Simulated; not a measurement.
**Effect of tensor shear ε_xz = −2.86 % on HgTe**

Consider HgTe in the zinc blende structure (space group F-43m, No. 216; a = 6.651 Å). Axes: x, y, z lie along the cube axes.

It is then changed as follows: tensor shear ε_xz = −2.86 % (engineering shear γ = -0.0572), atoms relaxed at fixed cell.

The values are results of an electronic-structure code, PBE, PAW, cutoff 420 eV, no spin-orbit coupling, not measurements. k-mesh 12×12×12 (Γ-centred); smearing 0.05 eV (Fermi–Dirac).

```tsv
quantity	base	changed	shift
volume per atom	36.77 Å³	36.74 Å³	-0.03 Å³
space group	F-43m (No. 216)	Imm2 (No. 44)	–
shortest interatomic distance	5.442 bohr	5.422 bohr	-0.020 bohr
energy relative to the base (free energy F)	0 meV/atom	+7.2 meV/atom	+7.2 meV/atom
pressure (mean of the normal stresses, compression positive)	0.0 GPa	0.0 GPa	0.0 GPa
band gap	zero	zero	–
valley order (the lowest conduction-band minima on the path, energy above the VBM, named in the base's zone)	–	Γ 0.01 eV; L along [111] 0.40 eV; L along [1-1-1] 0.80 eV	–
largest internal atomic displacement	–	0.037 Å	–
stress (xx, yy, zz, yz, xz, xy; compression positive) (rough)	–	(0.0, 0.0, 0.0, 0.0, 1.1, 0.0) GPa	–
```

Final structure:

```yaml
crystal:
  lattice:
    - [-0.09510, 3.32533, 3.32533]
    - [3.23022, 0.00000, 3.23022]
    - [3.32533, 3.32533, -0.09510]
  atoms:
    - { symbol: Te, position: [0.74445, 0.75555, 0.74445] }
    - { symbol: Hg, position: [0.00555, 0.99445, 0.00555] }
```

Cost of the whole job for the changed cell (relaxation, final SCF and bands): very roughly 120 core-seconds.

Without a gap, meshes like the base's 12×12×12 leave anisotropic stresses uncertain by several tenths of a GPa, and small strain energies with them. Spin-orbit coupling, missing from the scalar runs, can matter with Hg and Te. The cells carry an imposed strain or load. Whether these cells are dynamically stable was not tested. The final runs are not spin-polarised. Gaps under 0.05 eV, about the width of the smearing, are given as zero. A zero or small gap of HgTe can be the functional's error rather than a property of the material.
